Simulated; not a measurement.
A self-consistent single point of FeGe2 (I4, 6 atoms in the cell) with the unnamed code.

Computed with LDA (PW92), default PAW files made with PBE (plane waves; the unnamed code).

```yaml
crystal:
  lattice:
    - [-2.94476, 2.94476, 2.43915]
    - [2.94476, -2.94476, 2.43915]
    - [2.94476, 2.94476, -2.43915]
  atoms:
    - { symbol: Fe, position: [0.76025, 0.76025, 0.00000], spin: 4.0 }
    - { symbol: Fe, position: [0.25000, 0.25000, 0.00000], spin: 4.0 }
    - { symbol: Ge, position: [0.15489, 0.65489, 0.80978] }
    - { symbol: Ge, position: [0.84511, 0.34511, 0.19022] }
    - { symbol: Ge, position: [0.65489, 0.84511, 0.50000] }
    - { symbol: Ge, position: [0.34511, 0.15489, 0.50000] }
```
(The spins are starting values, not results.)

Reference input (self-consistent single point, DFT, LDA (PW92), plane waves, default PAW files made with PBE): basis.ecutwfc = 30.9 Ry; kpoints.mp_grid.grid = 5 5 5; hamiltonian.xc = lda; hamiltonian.pseudopotentials = {kind: paw} (the program's default PAW files); magnetization.spin_polarized = true; scf.occupations.method = gaussian; scf.occupations.width = 0.0073 Ry. This run's input differs from it in these lines:

Unnamed-code input:
```diff
@@ -17,3 +17,3 @@
   mp_grid:
-    grid: [5, 5, 5]
+    grid: [7, 7, 7]
 hamiltonian:
@@ -27,3 +27,3 @@
     method: gaussian
-    width: 0.0073 Ry
+    width: 0.0015 Ry
 output:
```

The program printed (abridged):

```
SCF iter   1: F=—  HF=-25703.934137 eV  |F-HF|=—  |Δ(HF+E_count)|=         —  Δρ=1.54e-1 (↑1.54e-1 ↓1.16e-1)  dr2=2.07e0  dr2_m=1.37e1  M=2.781 μB ∫|m|=3.406 μB  β_m=0.30  ethr=2.34e-3  ⟨swp⟩=1.1  Hψ=26437  notcnv=0
Mixer restart at iter 1: flushing history
all-band conjugate gradients solve this SCF's bands
preconditioner: auto → Kerker (q_TF=auto, 2.746 Å⁻¹)
spin=Collinear: Kerker preconditioning applied to the charge; magnetization (m = ρ↑ − ρ↓) channel mixes plain (no charge-response kernel on spin).
   [... lines left out ...]
SCF iter  12: F=—  HF=-25703.671847 eV  |F-HF|=—  |Δ(HF+E_count)|=   7.71e-9  Δρ=1.41e-6 (↑1.41e-6 ↓1.17e-6)  dr2=4.45e-9  dr2_m=1.44e-10  M=2.203 μB ∫|m|=2.660 μB  β_m=0.87  ethr=7.30e-11  ⟨swp⟩=2.1  Hψ=10570  notcnv=0  defer=720
SCF iter  13: F=-25703.671847 eV  HF=-25703.671847 eV  |F-HF|=1.80e-8  |Δ(HF+E_count)|=   2.24e-9  Δρ=2.61e-6 (↑1.58e-6 ↓2.61e-6)  dr2=1.96e-8  dr2_m=2.45e-10  M=2.203 μB ∫|m|=2.660 μB  ethr=5.06e-12  ⟨swp⟩=6.2  Hψ=22726  notcnv=0
SCF 1 converged in 13 iterations: F = -25703.671847 eV  dr2 = 1.96e-8
Magnetization: 2.2031 μB (45.1016 up, 42.8984 down)
Absolute magnetization: 2.6622 μB (∫|ρ↑−ρ↓|, with the PAW one-centre terms)
Spin contamination: 0.0773 ħ² per cell (⟨S²⟩ above its minimum at these occupations)
Per-site moments (μB) at R_I (Å): [(1.1834792320568268, 0.9855245170221002), (1.181716892768858, 0.9855245170221002), (-0.030494117178123146, 1.0379311131782738), (-0.030494117178123337, 1.037931113178274), (-0.030494117178123552, [...]
Free energy (F): -25703.671847 eV
Internal energy: -25703.671302 eV  (E = F + TS)
E sigma→0 (E₀):  -25703.671575 eV
Entropy (-TS):   -0.000544 eV (-0.091 meV/atom)
Fermi energy:    15.056650 eV
--- Forces (eV/Å), atoms counted from 1 ---
  atom   1  Fe     0.00000000    -0.00000000    -0.41854048
   [... lines left out ...]
  atom   6  Ge     0.21312316    -0.09123986     0.03691759
--- Stress (GPa, compression-positive) ---
       -8.787816      -0.000000      -0.000000
        0.000000      -8.787816      -0.000000
       -0.000000      -0.000000      -5.723272
  P = ⅓ Tr σ = -7.7663 GPa (-77.663 kbar)
  The stress holds the Pulay correction. Without it, at fixed plane waves, as pw.x and ABINIT print it: P = -7.8454 GPa
```

The run converged in 13 iterations. Against the reference run the free energy goes up by 7.3 meV/atom, the pressure goes from -8.15 to -7.77 GPa, the largest force, on an Fe atom, moves little (0.417 to 0.419 eV/Å) while the largest force component on the Ge atoms falls from 0.300 to 0.213 eV/Å, and the size of the net moment moves little (0.34 to 0.37 μB/atom).

The starting cell comes from a database of computed structures (which also holds hypothetical and non-ambient phases and stackings), without a prior relaxation at this level. Its lattice was rescaled by up to half a per cent. One atom was moved a little off its site on purpose. The Fe moments are ferromagnetic, as in the typed start; other orders were not searched systematically, and real FeGe2 is antiferromagnetic at low temperature. With a pressure of about -8 GPa the cell is away from its equilibrium volume at this level. The unnamed code's pressure includes its estimate of the finite-basis (Pulay) stress.

Cost on one core of a shared machine: roughly 90 s.
